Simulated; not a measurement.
Band offset of AlN/GaN (001) on AlN by the potential line-up, from a (001) superlattice of 16 double layers of AlN and 4 of GaN (both in the zinc blende type), in-plane lattice that of AlN; the cell holds Al16N20Ga4 (AlN and GaN held in this type, which need not be the stable form). Offsets are the edge of GaN less that of AlN.

Values marked by level come from PBE (plane waves to 420 eV, PAW); r2SCAN (plane waves to 500 eV, PAW); HSE06 (plane waves to 420 eV, PAW). Geometries and values that name no level are of the first. Scalar-relativistic, without spin–orbit coupling; PBE gaps are too small against experiment. Its k-point mesh 8×8×1, Fermi–Dirac width 0.01 eV. HSE06 ran on meshes of its own (6×6×5, 6×6×4); its edges and gaps are taken over the mesh and over extra points off it, mostly where PBE has its edges.

| quantity (eV) | AlN | GaN |
|---|---|---|
| valence edge over the bulk's mean potential (HSE06) | 2.501 | 3.713 |
| conduction edge over the same (HSE06) | 7.031 | 6.587 |

In the superlattice the mean electrostatic potential energy in GaN lies -0.235 eV against that in AlN (PBE).

**Question.** Work out the offsets and the type of alignment.

**Answer.** Valence: 3.713 − (2.501) + (-0.235) = +0.98 eV. Conduction: 6.587 − (7.031) + (-0.235) = -0.68 eV. The junction is type I (straddling).
